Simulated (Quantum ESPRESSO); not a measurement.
Output of a Quantum ESPRESSO run (abridged):

```
     file Al.pbe-n-kjpaw_psl.1.0.0.UPF: wavefunction(s)  3S 3P renormalized
     G-vector sticks info
     --------------------
     sticks:   dense  smooth     PW     G-vecs:    dense   smooth      PW
     Sum        3169    1573    439               115627    40791    6219

     bravais-lattice index     =            4
     lattice parameter (alat)  =      10.7073  a.u.
     unit-cell volume          =     856.4744 (a.u.)^3
     number of atoms/cell      =            8
     number of atomic types    =            2
     number of electrons       =        78.00
     number of Kohn-Sham states=           47
     kinetic-energy cutoff     =      50.0000  Ry
     charge density cutoff     =     400.0000  Ry
     scf convergence threshold =      1.0E-09
     mixing beta               =       0.7000
     number of iterations used =            8  plain     mixing
     Exchange-correlation= SLA  PW   PBX  PBC
                           (   1   4   3   4   0   0   0)

     crystal axes: (cart. coord. in units of alat)
               a(1) = (   1.000000   0.000000   0.000000 )
               a(2) = (  -0.500000   0.866025   0.000000 )
               a(3) = (   0.000000   0.000000   0.805635 )

     reciprocal axes: (cart. coord. in units 2 pi/alat)
               b(1) = (  1.000000  0.577350 -0.000000 )
               b(2) = (  0.000000  1.154701  0.000000 )
               b(3) = (  0.000000 -0.000000  1.241256 )

     ./ti_pbe_v1.4.uspp.F.UPF
     Pseudo is Ultrasoft + core correction, Zval = 12.0
     Using radial grid of  851 points,  6 beta functions with:
     Q(r) pseudized with  6 coefficients,  rinner =    1.000   1.000   1.000
                                                       1.000   1.000

     ./Al.pbe-n-kjpaw_psl.1.0.0.UPF
     Pseudo is Projector augmented-wave + core cor, Zval =  3.0
     Shape of augmentation charge: PSQ
     Using radial grid of 1135 points,  6 beta functions with:
     Q(r) pseudized with 0 coefficients

     atomic species   valence    mass     pseudopotential
     Ti               12.00    47.86700     Ti( 1.00)
     Al                3.00    26.98150     Al( 1.00)

     24 Sym. Ops., with inversion, found (12 have fractional translation)

   Cartesian axes

     site n.     atom                  positions (alat units)
         1        Ti     tau(   1) = (   0.5000000   0.5714036   0.2014088  )
         2        Ti     tau(   2) = (   0.0000000   0.2946218   0.6042265  )
         3        Ti     tau(   3) = (  -0.2448500   0.7187145   0.6042265  )
         4        Ti     tau(   4) = (   0.7448500   0.1473109   0.2014088  )
         5        Ti     tau(   5) = (   0.2551500   0.1473109   0.2014088  )
         6        Ti     tau(   6) = (   0.2448500   0.7187145   0.6042265  )
         7        Al     tau(   7) = (   0.0000000   0.5773503   0.2014088  )
         8        Al     tau(   8) = (   0.5000000   0.2886751   0.6042265  )

     number of k points=    15  Fermi-Dirac smearing, width (Ry)=  0.0073
                       cart. coord. in units 2pi/alat
        k(    1) = (   0.0000000   0.0000000   0.0000000), wk =   0.0160000
        k(    2) = (   0.0000000   0.0000000   0.2482513), wk =   0.0320000
        k(    3) = (   0.0000000   0.0000000   0.4965026), wk =   0.0320000
   [... 12 lines left out ...]

     Dense  grid:   115627 G-vectors     FFT dimensions: (  72,  72,  60)

     Smooth grid:    40791 G-vectors     FFT dimensions: (  50,  50,  40)

     Initial potential from superposition of free atoms

     starting charge      71.9952, renormalised to      78.0000

     negative rho (up, down):  7.868E-03 0.000E+00

     Self-consistent Calculation

     iteration #  1     ecut=    50.00 Ry     beta= 0.70
     Davidson diagonalization with overlap
     ethr =  1.00E-02,  avg # of iterations =  3.6

     negative rho (up, down):  9.555E-03 0.000E+00

     total energy              =    -792.93682670 Ry
     estimated scf accuracy    <       3.76189206 Ry

     iteration #  2     ecut=    50.00 Ry     beta= 0.70
     Davidson diagonalization with overlap
     ethr =  4.82E-03,  avg # of iterations =  4.5

     negative rho (up, down):  5.536E-03 0.000E+00

     total energy              =    -793.41475101 Ry
     estimated scf accuracy    <       5.39950341 Ry

     iteration #  3     ecut=    50.00 Ry     beta= 0.70
     Davidson diagonalization with overlap
     ethr =  4.82E-03,  avg # of iterations =  3.7

     negative rho (up, down):  5.149E-03 0.000E+00

     total energy              =    -794.63244067 Ry
     estimated scf accuracy    <       0.10402605 Ry

   [... 7 blocks of this kind left out ...]

     iteration # 11     ecut=    50.00 Ry     beta= 0.70
     Davidson diagonalization with overlap
     ethr =  2.04E-11,  avg # of iterations =  7.0

     negative rho (up, down):  5.046E-03 0.000E+00

     total energy              =    -794.67121598 Ry
     estimated scf accuracy    <          7.3E-09 Ry

     iteration # 12     ecut=    50.00 Ry     beta= 0.70
     Davidson diagonalization with overlap
     ethr =  9.36E-12,  avg # of iterations =  3.3

     negative rho (up, down):  5.046E-03 0.000E+00

     End of self-consistent calculation

          k = 0.0000 0.0000 0.0000 (  5095 PWs)   bands (ev):

   -43.6022 -43.4870 -43.4866 -43.4866 -43.4314 -43.4314 -20.1557 -20.1502
   -20.0063 -19.9772 -19.9772 -19.9208 -19.9208 -19.9163 -19.9163 -19.7492
   -19.6525 -19.6525 -19.5806 -19.5465 -19.4809 -19.4809 -19.4805 -19.4805
     5.0851   7.8626  10.3601  10.6067  10.6869  10.6869  10.8502  10.8502
    10.9962  11.5665  11.5665  11.9029  11.9029  12.3613  12.6925  12.9607
    13.6582  13.6662  13.6662  13.9012  13.9012  14.9837  14.9837

          k = 0.0000 0.0000 0.2483 (  5095 PWs)   bands (ev):

   -43.5913 -43.4981 -43.4813 -43.4813 -43.4367 -43.4367 -20.1508 -20.1394
   -20.0508 -20.0508 -19.9787 -19.9645 -19.9645 -19.8135 -19.8135 -19.7301
   -19.6348 -19.6348 -19.6275 -19.5662 -19.4823 -19.4823 -19.4813 -19.4813
     5.3900   7.6928  10.2062  10.3802  10.8446  10.8446  10.8501  10.8501
    10.8695  11.7377  11.7377  11.8795  11.8795  12.3715  12.6842  13.4402
    13.7103  13.7103  13.8338  13.8338  13.8882  14.7983  14.9900

   [... 13 blocks of this kind left out ...]

     the Fermi energy is    12.9331 ev

!    total energy              =    -794.67121598 Ry
     estimated scf accuracy    <          4.2E-11 Ry
     smearing contrib. (-TS)   =      -0.01550874 Ry
     internal energy E=F+TS    =    -794.65570724 Ry

     The total energy is F=E-TS. E is the sum of the following terms:
     one-electron contribution =    -279.11012492 Ry
     hartree contribution      =     167.51944147 Ry
     xc contribution           =    -113.91229084 Ry
     ewald contribution        =    -499.74227773 Ry
     one-center paw contrib.   =     -69.41045522 Ry

     convergence has been achieved in  12 iterations

     negative rho (up, down):  5.046E-03 0.000E+00

     Forces acting on atoms (cartesian axes, Ry/au):

     atom    1 type  1   force =     0.00000000    0.00181073   -0.00000000
     atom    2 type  1   force =     0.00000000   -0.00181073    0.00000000
     atom    3 type  1   force =    -0.00156814    0.00090537    0.00000000
     atom    4 type  1   force =     0.00156814   -0.00090537    0.00000000
     atom    5 type  1   force =    -0.00156814   -0.00090537   -0.00000000
     atom    6 type  1   force =     0.00156814    0.00090537    0.00000000
     atom    7 type  2   force =    -0.00000000    0.00000000    0.00000000
     atom    8 type  2   force =     0.00000000   -0.00000000    0.00000000

     Total force =     0.004435     Total SCF correction =     0.000025

     negative rho (up, down):  5.046E-03 0.000E+00
          total   stress  (Ry/bohr**3)                   (kbar)     P=       65.88
   0.00042360   0.00000000   0.00000000           62.31        0.00        0.00
   0.00000000   0.00042360   0.00000000            0.00       62.31        0.00
   0.00000000   0.00000000   0.00049632            0.00        0.00       73.01

   JOB DONE.
```

**Question.** Write an input that gives this output.

**Answer.** Other spellings and defaults could give the same log, and not every line can be read from it. The input that was run (DFT, PBE, plane waves, SSSP 1.1.2 efficiency (PBE) pseudopotentials):

```fortran
&CONTROL
 calculation = 'scf',
 prefix = 'pwscf',
 outdir = './tmp',
 pseudo_dir = './',
 tprnfor = .true.,
 tstress = .true.,
/
&SYSTEM
 ibrav = 4,
 celldm(1) = 10.7073441770,
 celldm(3) = 0.805635282868,
 nat = 8,
 ntyp = 2,
 ecutwfc = 50,
 ecutrho = 400,
 occupations = 'smearing',
 smearing = 'fermi-dirac',
 degauss = 0.0073499,
/
&ELECTRONS
 conv_thr = 1.0d-9,
/
ATOMIC_SPECIES
Ti    47.8670  ti_pbe_v1.4.uspp.F.UPF
Al    26.9815  Al.pbe-n-kjpaw_psl.1.0.0.UPF
ATOMIC_POSITIONS {bohr}
Ti    5.3536720885    6.1182145960    2.1565535637
Ti    0.0000000000    3.1546174683    6.4696606911
Ti   -2.6216932217    7.6955233302    6.4696606911
Ti    7.9753653102    1.5773087341    2.1565535637
Ti    2.7319788668    1.5773087341    2.1565535637
Ti    2.6216932217    7.6955233302    6.4696606911
Al    0.0000000000    6.1818880429    2.1565535637
Al    5.3536720885    3.0909440214    6.4696606911
K_POINTS {automatic}
5 5 5  0 0 0
```

The starting cell comes from a database of computed structures (which also holds hypothetical and non-ambient phases and stackings), without a prior relaxation at this level. Its lattice was rescaled by a random factor within 2.5 % of one. Spin polarisation is off. With a pressure of about 7 GPa the cell is away from its equilibrium volume at this level.
